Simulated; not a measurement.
Seebeck coefficient (μV/K, mean over directions) of n-type KNbO$_{3}$ (Pm-3m) against carrier density, the program with PBEsol with spin-orbit coupling, rigid bands. Computed gap 1.49 eV; densities at which minority carriers matter at this gap, or further valleys turn the trend, are left out. Conductivity mass 0.46 mₑ (harmonic mean over directions), N_c = 2.6e19 cm⁻³ at 300 K.

```tsv
electron density	300 K	500 K
1e16 cm⁻³	-939	-1030
1e17 cm⁻³	-740	-832
1e18 cm⁻³	___	-633
3e18 cm⁻³	-449	-539
1e19 cm⁻³	-349	-436
3e19 cm⁻³	___	___
1e20 cm⁻³	-180	-249
3e20 cm⁻³	-118	-169
1e21 cm⁻³	-60	-91
```

Problem. Some entries are withheld; supply them.

Solution. 
- 1e18 cm⁻³, 300 K: -543
- 3e19 cm⁻³, 300 K: -263
- 3e19 cm⁻³, 500 K: -344

Rigid bands with a gap fixed in temperature, one relaxation time for all states, no polarons or phonon drag, and whether or not such doping can be reached.

KNbO3 (Pm-3m): a high-temperature phase held by its symmetry.
